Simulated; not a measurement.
We consider L1₀ (CuAu-type) FePd, described by BLYP (PAW).

Input file:

Input:
```yaml
crystal:
  lattice:
    - [2.7795071733, 0.0, 0.0]
    - [0.0, 2.7795071733, 0.0]
    - [0.0, 0.0, 3.8575226282]
  atoms:
    - { symbol: Fe, position: [0.0, 0.0, 0.0], spin: 3.0 }
    - { symbol: Pd, position: [0.5, 0.5, 0.5], spin: 0.0 }
basis:
  ecutwfc: 520
  ecutrho_ratio: 4
  xc_grid: 2
kpoints:
  mp_grid: { grid: [20, 20, 16] }
hamiltonian:
  xc: blyp
  dispersion: none
  pseudopotentials: { kind: paw }
scf:
  occupations: { method: fermi_dirac, width: 0.05 }
output:
  forces: true
  stress: true
  eigenvalues: true
magnetization:
  spin_polarized: true
relax:
  f_tol: 0.004
  escape_saddle: false
  max_steps: 80
  cell: { stress_tol: 0.02, fix: [volume] }
```

Excerpt of the program's output:

```
Relaxation: its limit of steps is 80 (relax.max_steps)
Crystal: 2 atoms, lattice volume = 29.802 Å³
Basis set: ecut = 520 eV, 815 PW (Γ), exchange–correlation on 48×48×60 points (8 copies of the dense FFT grid, shifted against one another)
Bands: 23, of which v1, the nominal top of the filled ones, is band 17 counted from 1 (16 counted from 0)
Symmetry: 16 space group operations
Space group: P4/mmm (ITA 123), of the structure as read, at distance tolerance 3.1e-5 Å
k-points: 594 of 6400
Initial density: superposition of atomic densities (chi_scale 0.1, normalization cell)
Functional: x = b88, c = lyp
spin=Collinear: Kerker preconditioning applied to the charge; magnetization (m = ρ↑ − ρ↓) channel mixes plain (no charge-response kernel on spin).
SCF 1 converged in 14 iterations: F = -11475.870303 eV  dr2 = 1.77e-9
Crystal: 2 atoms, lattice volume = 29.802 Å³
Basis set: ecut = 520 eV, 807 PW (Γ), exchange–correlation on 48×48×60 points (8 copies of the dense FFT grid, shifted against one another)
Initial density: handed on by an earlier stage of this run
SCF 2 converged in 6 iterations: F = -11475.870315 eV  dr2 = 1.11e-8
Crystal: 2 atoms, lattice volume = 29.802 Å³
SCF 3 converged in 7 iterations: F = -11475.870316 eV  dr2 = 1.58e-10
Crystal: 2 atoms, lattice volume = 29.802 Å³
SCF 4 converged in 8 iterations: F = -11475.870316 eV  dr2 = 1.78e-12
SCF converged after 8 iterations
Magnetization: 3.3189 μB (18.6595 up, 15.3405 down)
Free energy (F): -11475.870316 eV
Internal energy: -11475.856825 eV  (E = F + TS)
E sigma→0 (E₀):  -11475.863570 eV
Fermi energy:    17.306453 eV
--- Forces (eV/Å), atoms counted from 1 ---
  atom   1  Fe    -0.00000000     0.00000000     0.00000000
  atom   2  Pd     0.00000000     0.00000000     0.00000000
--- Stress (GPa, compression-positive) ---
       -2.624693      -0.000000       0.000000
       -0.000000      -2.624693      -0.000000
        0.000000      -0.000000      -2.625881
  P = ⅓ Tr σ = -2.6251 GPa (-26.251 kbar)
```

The cell is one volume of an energy–volume scan, off the minimum.

The PAW data were made under PBE.

Cost on a shared machine: very roughly 5 core-minutes.
